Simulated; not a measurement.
Consider SnO2 in the rutile structure (space group P4_2/mnm, No. 136; a = 4.769 Å, c = 3.211 Å).

Modification: every lattice vector is shortened by 3.10 %, atoms relaxed at fixed cell.

Levels (PAW, earlier PAW set): PBEsol (420 eV, no spin-orbit coupling); PBEsol+SOC (420 eV, noncollinear with spin-orbit coupling).

The geometry is relaxed with PBEsol.

| Item | Result |
|---|---|
| PBEsol lowest conduction level above the VBM at special points | Γ 2.01 eV; X 5.18 eV; A 5.45 eV; M 5.67 eV |
| PBEsol valence-band top at Γ | 0.00, -0.86, -0.86 eV |
| PBEsol hole mass | 1.5 mₑ along c, 1.2 mₑ across (at Γ) |
| PBEsol width of the top valence band | 1.38 eV |

Task: How does going to PBEsol+SOC change the lowest conduction level above the VBM at special points, valence-band top at Γ, hole mass and width of the top valence band?

Result: The lowest conduction level above the VBM at special points changes from Γ 2.01 eV; X 5.18 eV; A 5.45 eV; M 5.67 eV to Γ 2.02 eV; X 5.18 eV; A 5.45 eV; M 5.68 eV; the valence-band top at Γ (three highest Kramers pairs, from the VBM) changes from 0.00, -0.86, -0.86 eV to 0.00, -0.85, -0.87 eV; the hole mass remains 1.5 mₑ along c, 1.2 mₑ across (at Γ); the width of the top valence band stays 1.38 eV.

Single points use the geometry relaxed with PBEsol. The spin-orbit shifts are approximate. The levels and masses belong to the bands next to the band gap. The cells carry an imposed strain or load. Masses are band curvatures over ±0.01 Å⁻¹ around the edge. No phonon test of stability was made.
